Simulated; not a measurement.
**SiH3 on the (0001) surface of wurtzite GaN (2x2 Ga adatom at T4; a constructed slab, bottom: 3 H on 4 bottom sites), one in a cell of 36 Å², started at the site 'hollow Ga-Ga-Ga over Ga at depth 2.1 Å'**

Host crystal: wurtzite GaN, with a band gap (PBE, scalar-relativistic without spin-orbit coupling).

The numbers are results of r2SCAN, at the PBE geometry and the start's symmetry (plane waves to 500 eV, PAW), not measurements.

Model: 48-atom slab, 13.9 Å thick at the start with caps and adatoms under the adsorbate (thin: gaps and levels are the slab's own), 4x4x1 mesh, Fermi-Dirac 0.01 eV, dipole correction, single point; no symmetry held, on the structure that PBE left; spin-polarised, ending with about 1.0 μB a cell; orders that need a larger cell were not tried, no spin-orbit, no U, no dispersion correction. The program's check for a lower electronic state was not made. At the end it is bonded to Ga. In PBE it is, or lies within 0.03 eV of, the lowest of the starts that converged; the order may differ at this level.

The adsorption energy against SiH4(g) − ½ H2(g) at the same level is -0.41 eV, the gap of the slab on its k-mesh comes out as 0.57 eV and the highest filled level below the top vacuum level comes out as 5.09 eV. The change of the step from the bottom to the top vacuum level, against the clean slab comes out as 0.14 eV. The height of the binding atom over the mean of the host atoms within 0.3 Å of the top one comes out as 0.796 Å and the magnetic moment of the cell is 1.00 μB. The nearest host atoms of the binding atom comes out as Ga at 2.44 Å, Ga at 3.60 Å, N at 3.72 Å and the caution is the clean host was not checked against rearrangement in a larger or rattled cell.

A negative adsorption energy means that the adsorbate is more stable on the surface than in its reference.
